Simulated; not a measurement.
Start from Li$_{2}$O in the anti-fluorite structure (space group Fm-3m, No. 225; a = 4.626 Å). Axes: x, y, z lie along the cube axes.

(Cell as relaxed with PBE.)

Levels (PAW): PBE (420 eV, without spin-orbit coupling); r2SCAN (500 eV, no SOC).

Each level relaxes its own structure.

| base | PBE | r2SCAN |
|---|---|---|
| volume per atom | 8.25 Å³ | 7.97 Å³ |
| lattice parameter a | 4.626 Å | 4.573 Å |
| band gap | 4.98 eV | 5.77 eV |

It is then changed as follows: biaxial strain +1.98 %, plane normal [001], relaxed out of plane (Cartesian); in-plane vectors clamped, the third vector and the atoms free.

```
quantity                           PBE  r2SCAN
-----------------------------  -------  ------
shortest interatomic distance  2.028 Å       ?
band gap                       4.83 eV       ?
```

Q: Given the PBE results, estimate those of r2SCAN.

A: 
- shortest interatomic distance, r2SCAN: 2.004 Å
- band gap, r2SCAN: 5.60 eV

PBE's shortest interatomic distance lies 0.024 Å above r2SCAN's (1.2 %); PBE's band gap lies 0.77 eV below r2SCAN's. Neither level is exact; r2SCAN is the comparison here, not a measurement.

Stability against distortions was not tested.
